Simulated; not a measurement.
System: SiO2 (Fd-3m, No. 227, 6 atoms in the cell; start mp-8352; a measured phase of this formula has another space group). Method: PBEsol (PAW).

Run with plane-wave cutoff 520 eV, 8×8×8 k mesh, Fermi–Dirac smearing 0.01 eV, scalar-relativistic PAW data made under PBE.

Cell (relaxed at this level):

```cif
data_O4Si2
_chemical_formula_sum 'Si2 O4'
_space_group_name_H-M_alt 'P 1'
_space_group_IT_number 1
_cell_length_a 5.25463
_cell_length_b 5.25463
_cell_length_c 5.25463
_cell_angle_alpha 60.000
_cell_angle_beta 60.000
_cell_angle_gamma 60.000
loop_
_space_group_symop_operation_xyz
  'x, y, z'
loop_
_atom_site_label
_atom_site_type_symbol
_atom_site_fract_x
_atom_site_fract_y
_atom_site_fract_z
_atom_site_occupancy
Si1 Si 0.25000 0.25000 0.25000 1
Si2 Si 0.00000 0.00000 0.00000 1
O1 O 0.12500 0.12500 0.62500 1
O2 O 0.12500 0.62500 0.12500 1
O3 O 0.12500 0.12500 0.12500 1
O4 O 0.62500 0.12500 0.12500 1
```

Predict the band gap and bulk modulus B0.


- band gap: 5.49 eV (on the SCF k mesh)
- bulk modulus B0: 150 GPa

Note: the relaxation could not lower the start's symmetry, so the cell can be a saddle point above a distorted one; the bulk modulus is −V dP/dV from two relaxed cells at ±2 % in volume.

Computed values are for the static lattice.

A start named mp-… is a Materials Project structure, which need not be a measured phase.
